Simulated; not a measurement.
## ZnInGaO4: response to strain

The parent structure is an ordered model of ZnInGaO4 (space group R3m, No. 160), with Ga and Zn in separate layers; in the real crystal they share their sites at random.

```xyz
7
Lattice="1.6780 0.9688 8.7047 -1.6780 0.9688 8.7047 0.0000 -1.9376 8.7047" Properties=species:S:1:pos:R:3 pbc="T T T"
In     0.0000     0.0000    26.0335
Ga     0.0000     0.0000     5.5611
Zn     0.0000     0.0000    20.4001
O      0.0000     0.0000     3.5640
O      0.0000     0.0000    22.9534
O      0.0000     0.0000     7.5411
O      0.0000     0.0000    18.4029
```

Cartesian axes are those of the cell as printed.

Strains are applied to the cell and any free atomic positions relax; under biaxial strain the out-of-plane vector relaxes too.

Levels (PAW, earlier PAW set): PBE (420 eV, no spin-orbit coupling); r2SCAN (500 eV, no SOC).

The base cell above is that of PBE; each level relaxes its own structures.

```csv
case,"band gap, PBE","band gap, r2SCAN"
"biaxial strain +0.38 %, plane normal [001], relaxed out of plane",1.11 eV,1.77 eV
"biaxial strain +0.69 %, plane normal [001], relaxed out of plane",1.11 eV,1.77 eV
"biaxial strain +1.00 %, plane normal [001], relaxed out of plane",1.11 eV,1.76 eV
isotropic strain +0.84 %,1.02 eV,1.67 eV
"strain tensor (xx, yy, zz, yz, xz, xy) = (+0.00, +0.32, −0.24, −0.32, +0.74, +0.01) %",1.11 eV,1.76 eV
```

PBE lies below r2SCAN in every row, by 0.65 eV to 0.66 eV. Near ties aside, they put the cases in the same order.

Whether these cells are dynamically stable was not tested.
